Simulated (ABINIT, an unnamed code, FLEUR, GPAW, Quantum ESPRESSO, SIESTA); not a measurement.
## One structure in several programs: MoIr3 (P6_3/mmc, 8 atoms in the cell)

Self-consistent single point.

```yaml
crystal:
  lattice:
    - [5.48700, 0.00000, 0.00000]
    - [-2.74350, 4.75188, 0.00000]
    - [0.00000, 0.00000, 4.38500]
  atoms:
    - { symbol: Ir, position: [0.83300, 0.66600, 0.25000] }
    - { symbol: Ir, position: [0.16700, 0.83300, 0.75000] }
    - { symbol: Ir, position: [0.33400, 0.16700, 0.25000] }
    - { symbol: Ir, position: [0.16700, 0.33400, 0.75000] }
    - { symbol: Ir, position: [0.83300, 0.16700, 0.25000] }
    - { symbol: Ir, position: [0.66600, 0.83300, 0.75000] }
    - { symbol: Mo, position: [0.33333, 0.66667, 0.25000] }
    - { symbol: Mo, position: [0.66667, 0.33333, 0.75000] }
```

All programs got the same cell, k-point mesh and kind of occupations (in the unnamed code's words: kpoints.mp_grid.grid = 5 5 5; scf.occupations.method = gaussian; scf.occupations.width = 0.02 Ry); potentials, basis and cutoffs are each program's usual ones.

| code | model | pressure (GPa) | largest force (eV/Å) | k-points | cutoff |
|---|---|---|---|---|---|
| SIESTA | LDA PW92, numerical atomic orbitals DZP, PseudoDojo LDA standard norm-conserving potentials (rewritten from UPF to PSML) | -8.67 | 0.123 | 63 | grid 400 Ry |
| GPAW | LDA (Perdew-Wang 92), GPAW PAW datasets LDA (gpaw-data 1.0.1) | -9.62 | 0.172 | 15 | 600 eV |
| unnamed code | LDA (PW92), default PAW files made with PBE | -7.71 | 0.167 | 15 | default |
| FLEUR | LDA (Perdew-Zunger), all-electron FLAPW (FLEUR), scalar-relativistic valence | – | 0.175 | 15 | Kmax 4.2 1/bohr |
| ABINIT | LDA (PW92), norm-conserving pseudopotentials (PseudoDojo nc-sr-04 LDA standard) | -8.07 | 0.182 | 15 | 1088 eV |
| Quantum ESPRESSO | LDA (PZ), GBRV 1.5 ultrasoft (LDA) pseudopotentials | -8.34 | 0.154 | 15 | 40 Ry |

A dash marks a value that a program does not give, or that is left out as unsure.

The spread over the programs that give each value: pressure within 1.91 GPa; largest force within 0.059 eV/Å.

The starting cell comes from a database of published, mostly measured structures (it also holds non-ambient and calculated ones), without a prior relaxation at this level. On the unnamed code's run: Spin-orbit coupling is off. Spin polarisation is off. In the base run, with a pressure of about -8 GPa the cell is away from its equilibrium volume at this level.

Problem. Why do the programs differ, and what cannot be compared?

Solution. Differences of this kind can come from the potentials, where these differ, and from what each basis and cutoff leave unconverged. The valence holds different numbers of electrons (SIESTA 130, GPAW 118, the unnamed code 130, FLEUR 118, ABINIT 130, Quantum ESPRESSO 118). The zero of total energies and Fermi levels follows the potentials and each program's conventions, so they are not compared here. SIESTA uses small atom-centred bases, whose incompleteness enters pressures, forces and empty levels differently from a plane-wave cutoff. FLEUR treats all electrons, but the usual bases taken here (sphere radii, linearisation, local orbitals, empty states) were not tested for convergence, so the values are no reference for the others. The unnamed code's pressure is given at a fixed set of plane waves, as the other plane-wave codes print theirs; with its correction for the finite basis it is -7.68 GPa. The smearing widths are practically equal (0.02 Ry in the unnamed code, 0.019992 Ry in Quantum ESPRESSO), so they don't explain the differences. The same LDA comes in different parametrisations, which differ slightly. The programs reduce the same mesh by symmetry to different extents, which changes the work and not the result. In the pressure, GPAW (by 1.42) lies more than 1 GPa from the median of the plane-wave programs.

Left out of this page: Elk (stopped by limits of time or memory).

Keys are those of the unnamed code.
